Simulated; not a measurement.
Base system: AlP in the zinc blende structure (space group F-43m, No. 216; a = 5.508 Å).

(Cell as relaxed with PBE.)

Levels (PAW): PBE (420 eV, scalar-relativistic without spin-orbit coupling); r2SCAN (500 eV, no SOC).

Each level relaxes its own structure.

| base | PBE | r2SCAN |
|---|---|---|
| volume per atom | 20.88 Å³ | 20.56 Å³ |
| lattice parameter a | 5.508 Å | 5.479 Å |
| band gap | 1.63 eV | 1.93 eV |

The change: a hydrostatic pressure of 0.9 GPa.

| quantity | PBE | r2SCAN |
|---|---|---|
| hole mass (degenerate bands, along [100]) | 0.20, 0.56, 0.56 mₑ (at Γ) | … |
| band gap | 1.61 eV | … |
| volume per atom | 20.66 Å³ | … |

**Question.** Predict the r2SCAN column.

**Answer.** 
- hole mass (degenerate bands, along [100]), r2SCAN: 0.22, 0.54, 0.54 mₑ (at Γ)
- band gap, r2SCAN: 1.91 eV
- volume per atom, r2SCAN: 20.36 Å³

PBE's band gap lies 0.30 eV below r2SCAN's; PBE's volume per atom lies 0.308 Å³ above r2SCAN's (1.5 %). Neither level is exact; r2SCAN is the comparison here, not a measurement.

Load acts through the strain it causes; cell and atoms are relaxed under it. Masses are band curvatures over ±0.01 Å⁻¹ around the edge. No phonon test of stability was made.
